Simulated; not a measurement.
# Worked sum: energy of one form of B2O over another

This concerns the energy of one form of B2O over another. The value is E(A) − E(B), in meV per atom.

A: B2O (P2), 24 atoms in the cell; this is a structure built by hand that this text hasn't matched to a measured one; metallic (partly filled levels) with PBE.
```xyz
24
Lattice="-3.6462 0.0000 -0.0922 -0.0922 0.0000 -3.5966 0.0000 -13.9379 0.0000" Properties=species:S:1:pos:R:3 pbc="T T T"
B      0.0000    -0.2231     0.0000
B     -2.8612    -1.4593    -2.7712
O     -1.8692    -0.9679    -1.8444
B     -0.8772    -1.4593    -0.9176
O     -0.0461    -2.4664    -1.7983
B     -2.7343    -3.4832    -0.9553
O     -1.8231    -2.4720    -0.0461
B     -1.0041    -3.4832    -2.7335
B      0.0000    -4.6134     0.0000
B     -2.6498    -5.7336    -2.9310
B     -1.8692    -4.6243    -1.8444
B     -1.0886    -5.7336    -0.7579
O     -0.0461    -7.3625    -1.7983
B     -2.7812    -7.9522    -0.9925
B     -1.8231    -7.0153    -0.0461
B     -0.9572    -7.9522    -2.6964
O      0.0000    -9.0218     0.0000
B     -2.8003   -10.0370    -2.7682
O     -1.8692    -9.0261    -1.8444
B     -0.9381   -10.0370    -0.9206
O     -0.0461   -10.6738    -1.7983
B     -2.3580   -13.4162    -1.0889
O     -1.8231   -10.6870    -0.0461
B     -1.3803   -13.4162    -2.6000
```

B: B2O (P-3m1), 6 atoms in the cell; this is a cell whose start was taken from, or built on, an entry of a structure database, and that this text hasn't matched to a measured one; metallic (partly filled levels) with PBE.
```
CELL_PARAMETERS angstrom
      2.54515     0.00000     0.00000
     -1.27258     2.20417     0.00000
      0.00000     0.00000     9.67088
ATOMIC_POSITIONS crystal
  B  0.00000 0.00000 0.40984
  B  0.00000 0.00000 0.59016
  B  0.66667 0.33333 0.02934
  B  0.33333 0.66667 0.97066
  O  0.66667 0.33333 0.35247
  O  0.33333 0.66667 0.64753
```

Setting: static, neutral cells (PAW) whose structures rest at the PBE+D3(BJ) level. The program runs with its PAW set soft_1. Other levels take these structures. The lattices are those relaxed with PBE+D3(BJ), so at other levels the solids can be strained, which adds to the spread. Larger cells are relaxed from a start prepared with the learned potential CHGNet, on a coarser mesh till forces fall under 0.03 eV/Å, which some starts already meet. Space groups of crystals are read within 0.01 Å. No phonons were computed, so the higher form may be unstable once its symmetry is let go.

Total energies of the cells in eV, at zero smearing width. They compare only within one column; the weights balance every element.

```json
[
 {"cell": "A: B2O (P2)", "atoms": "24", "weight": "+1", "r2SCAN+D4": "-7050.42641", "PBEsol": "-6924.54717"},
 {"cell": "B: B2O (P-3m1)", "atoms": "6", "weight": "−4", "r2SCAN+D4": "-1761.67770", "PBEsol": "-1730.22284"}
]
```

r2SCAN+D4: (-7050.42641) − 4 × (-1761.67770) = -3.716 eV; dividing by 24 atoms gives -155 meV/atom.

PBEsol: (-6924.54717) − 4 × (-1730.22284) = -3.656 eV; dividing by 24 atoms gives -152 meV/atom.

What follows from the r2SCAN+D4 value: Against the thermal energy at 300 K, k_BT = 25.9 meV, the difference of 154.8 meV per atom is 6.0 k_BT. To turn the order at 1000 K, where k_BT = 86.2 meV, the higher one would need 1.8 k_B per atom more entropy.
